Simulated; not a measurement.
Short convergence ladders for a (110) slab of PdIn (cut from a parent of space group no. 221; 8 atoms in the cell)

```yaml
crystal:
  lattice:
    - [3.25975, 0.00000, 0.00000]
    - [0.00000, 4.60998, 0.00000]
    - [0.00000, 0.00000, 20.91488]
  atoms:
    - { symbol: In, position: [0.50000, 0.50000, 0.33469] }
    - { symbol: Pd, position: [0.00000, 0.00000, 0.33469] }
    - { symbol: In, position: [0.50000, 0.00000, 0.44490] }
    - { symbol: Pd, position: [0.00000, 0.50000, 0.44490] }
    - { symbol: In, position: [0.50000, 0.50000, 0.55510] }
    - { symbol: Pd, position: [0.00000, 0.00000, 0.55510] }
    - { symbol: In, position: [0.50000, 0.00000, 0.66531] }
    - { symbol: Pd, position: [0.00000, 0.50000, 0.66531] }
```

Base method: PBE (plane waves, PAW).

Base settings: basis.ecutwfc = 420 eV; kpoints.mp_grid.grid = 7 5 1; hamiltonian.xc = pbe; hamiltonian.pseudopotentials = {kind: paw} (the program's default PAW files); scf.occupations.method = gaussian; scf.occupations.width = 0.1 eV.

The count of work is k-points × plane waves × bands × iterations; it is no time. 

**The vacuum**

The mesh stays at the base's, so the ladder's end is converged at best in this setting alone.

Only quantities that move along the ladder and can be compared are tabulated.

| vacuum between outermost atoms (Å) | free energy less the last step's (meV/atom) | largest difference of a force vector from the last step's (eV/Å) | count of work / last |
|---|---|---|---|
| 3.0 | -103.51 | 0.892 | 0.31 |
| 4.0 | -7.78 | 0.124 | 0.30 |
| 5.0 | 2.01 | 0.065 | 0.37 |
| 6.0 | 1.26 | 0.024 | 0.40 |
| 7.0 | 0.42 | 0.009 | 0.38 |
| 8.0 | 0.12 | 0.003 | 0.40 |
| 10.0 | 0.00 | 0.000 | 0.46 |
| 12.0 | -0.01 | 0.000 | 0.51 |
| 14.0 | 0.00 | 0.000 | 0.57 |
| 17.0 | -0.01 | 0.000 | 0.64 |
| 20.0 | 0.00 | 0.000 | 0.73 |
| 25.0 | 0.00 | 0.000 | 0.86 |
| 30.0 | 0.00 | 0.000 | 1.0 |

Smallest vacuum between outermost atoms (Å) that holds the free energy within 5 meV/atom of the last step, with all finer ones: 5.0, at 0.37 of the last step's count of work; the step before is off by 7.8 meV/atom.

Smallest vacuum between outermost atoms (Å) that holds the forces within 0.02 eV/Å of the last step, with all finer ones: 7.0, at 0.38 of the last step's count of work; the step before is off by 0.024 eV/Å.

**The plane-wave cutoff**

The mesh stays at the base's, so the ladder's end is converged at best in this setting alone.

Only quantities that move along the ladder and can be compared are tabulated.

```tsv
basis.ecutwfc	free energy less the last step's (meV/atom)	largest difference of a force vector from the last step's (eV/Å)	count of work / last
210 eV	6845.67	0.419	0.16
250 eV	1390.54	0.229	0.19
295 eV	170.47	0.016	0.21
355 eV	6.66	0.002	0.27
420 eV	2.35	0.002	0.36
505 eV	0.50	0.000	0.46
630 eV	0.17	0.000	0.65
840 eV	0.00	0.000	1.0
```

Coarsest basis.ecutwfc that holds the free energy within 1 meV/atom of the last step, with all finer ones: 505 eV; the step before is off by 2.4 meV/atom.

Coarsest basis.ecutwfc that holds the forces within 0.005 eV/Å of the last step, with all finer ones: 355 eV, at 0.27 of the last step's count of work; the step before is off by 0.016 eV/Å.

On the base run: the starting cell has typed, rounded lattice constants, without a prior relaxation at this level. The slab is cut from that crystal, and its faces are unrelaxed. Its lattice was rescaled by up to half a per cent. Spin polarisation is off.

Left out of this page: 1 run of the series outside the window shown, repeating another row's setting, or not comparable.

Keys are those of the program.
